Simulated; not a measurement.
Ga2O3 (model structure, started from the Al2S3 type, Cc, No. 9, 10 atoms in the cell): properties by level of theory

| level (code) | cohesive energy (eV/atom) | band gap (eV) |
|---|---|---|
| LDA | 5.75 | … |
| PBEsol | 5.11 | 2.42 |
| r²SCAN | … | … |
| r²SCAN+rVV10 | 4.95 | 3.04 |

The r²SCAN run relaxed into a different, more open structure (13.95 Å³/atom) than the other three levels, which stayed close to one another (12.91 to 13.35 Å³/atom). Its row therefore differs from theirs by structure as well as by functional.

Problem. Fill in the missing entries.

Solution. 
- LDA, band gap (eV): 2.56
- r²SCAN, cohesive energy (eV/atom): 4.80
- r²SCAN, band gap (eV): 2.85

Computed values are for a static lattice. Spin–orbit coupling is included only where a level's name says +SOC; with heavier elements it mostly lowers gaps and can invert bands.  Each level is taken at its own relaxed cell. Cutoffs differ between the levels. The program's density-functional and Hartree–Fock values are scalar-relativistic unless marked +SOC, with PAW data made under PBE.

The program's density-functional and Hartree–Fock values are scalar-relativistic unless marked +SOC, with PAW data made under PBE.

Unless a cell is named, each level is at its own relaxed cell (LDA 12.91, PBEsol 13.35, r²SCAN 13.95, r²SCAN+rVV10 13.10 Å³/atom).

Free atoms are spin-polarised, in the lowest state found; at levels without +SOC their spin–orbit coupling is left out.

The computed numbers hold no vibrational or temperature effects.

A model structure was made by putting elements into a prototype or built by hand; it is no filed structure, need not be a known phase, and can be a saddle point held by its symmetry.
